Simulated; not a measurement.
Start of a relaxation of (Nb,W) alloy cell NbW3 (body-centred cubic start), prepared with a machine-learned potential:

```yaml
crystal:
  lattice:
    - [1.61050, -4.82589, -4.82743]
    - [4.82683, 1.60807, 4.82644]
    - [-4.82810, -4.82643, 1.61082]
  atoms:
    - { symbol: W, position: [0.87456, 0.24822, 0.87062] }
    - { symbol: W, position: [0.93466, 0.12576, 0.44328] }
    - { symbol: Nb, position: [0.44357, 0.12488, 0.93328] }
    - { symbol: W, position: [0.50357, 0.00345, 0.49855] }
    - { symbol: W, position: [0.74895, 0.49779, 0.74643] }
    - { symbol: W, position: [0.80791, 0.37513, 0.31665] }
    - { symbol: W, position: [0.31418, 0.37669, 0.80702] }
    - { symbol: W, position: [0.37874, 0.25240, 0.38092] }
    - { symbol: W, position: [0.62571, 0.74814, 0.62294] }
    - { symbol: W, position: [0.68756, 0.62724, 0.18995] }
    - { symbol: Nb, position: [0.99648, 0.99991, 0.99907] }
    - { symbol: W, position: [0.18605, 0.61994, 0.68465] }
    - { symbol: Nb, position: [0.25085, 0.50324, 0.25489] }
    - { symbol: W, position: [0.56515, 0.87407, 0.06306] }
    - { symbol: W, position: [0.06041, 0.87571, 0.56289] }
    - { symbol: Nb, position: [0.12165, 0.74744, 0.12582] }
```

Method: PBE (plane waves to 420 eV, PAW). Spin–orbit coupling is left out; the runs are not spin-polarised. Its k-point mesh 5×6×5, Fermi–Dirac width 0.05 eV.

Held fixed: nothing of the cell; free forces relaxed under 0.03 eV/Å.

Question: What does it relax into, and how much energy is released?

Answer: The energy falls by 0.058 eV, and the end has space group P1.

```yaml
crystal:
  lattice:
    - [1.61014, -4.81673, -4.81455]
    - [4.80723, 1.60605, 4.80635]
    - [-4.81661, -4.81909, 1.61181]
  atoms:
    - { symbol: W, position: [0.87448, 0.24862, 0.87251] }
    - { symbol: W, position: [0.93623, 0.12534, 0.44016] }
    - { symbol: Nb, position: [0.43989, 0.12518, 0.93631] }
    - { symbol: W, position: [0.50128, 0.00193, 0.49949] }
    - { symbol: W, position: [0.74952, 0.49778, 0.74874] }
    - { symbol: W, position: [0.81004, 0.37512, 0.31417] }
    - { symbol: W, position: [0.31271, 0.37568, 0.80852] }
    - { symbol: W, position: [0.37713, 0.25220, 0.37934] }
    - { symbol: W, position: [0.62530, 0.75004, 0.62441] }
    - { symbol: W, position: [0.68783, 0.62712, 0.18872] }
    - { symbol: Nb, position: [0.99696, 0.99885, 0.99863] }
    - { symbol: W, position: [0.18679, 0.62253, 0.68573] }
    - { symbol: Nb, position: [0.25114, 0.50110, 0.25202] }
    - { symbol: W, position: [0.56437, 0.87418, 0.06321] }
    - { symbol: W, position: [0.06190, 0.87453, 0.56270] }
    - { symbol: Nb, position: [0.12442, 0.74980, 0.12533] }
```
